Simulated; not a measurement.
Base system: ZrSe2 in the CdI2 type structure (space group P-3m1, No. 164; a = 3.660 Å, c = 5.841 Å; layered, stacked along the Cartesian z axis; relaxed with 0.1 eV smearing). Axes: x lies along a and z along c of the hexagonal cell.

The values are results of PBEsol-D3(BJ), no spin-orbit coupling, not measurements. At this level the relaxed cell is clearly smaller than the measured one and the bands overlap, whereas real ZrSe2 is a semiconductor, so the stiffnesses are those of an overbound, metallic state.

Modification: the cell is compressed by 2.50 % along x with no lateral relaxation, atoms relaxed at fixed cell.

Q: Predict the stress tensor and what it implies for the stiffness.

A: Stress of the strained cell less that of the base (GPa, compression positive):
```
    3.0     0.0     0.0
    0.0     0.6    -0.2
    0.0    -0.2     0.4
```

Then −Δσ_ii/ε with ε = -0.0250 gives secant stiffness values (nonlinear terms included at this strain): C11 ≈ 121 GPa, C12 ≈ 22 GPa and C13 ≈ 18 GPa.

As a check, the harmonic strain energy −½ V₀ Δσ:ε is 5.3 meV/atom; the computed energy rise is 5.2 meV/atom.

Stability against distortions was not tested. The final runs are not spin-polarised.
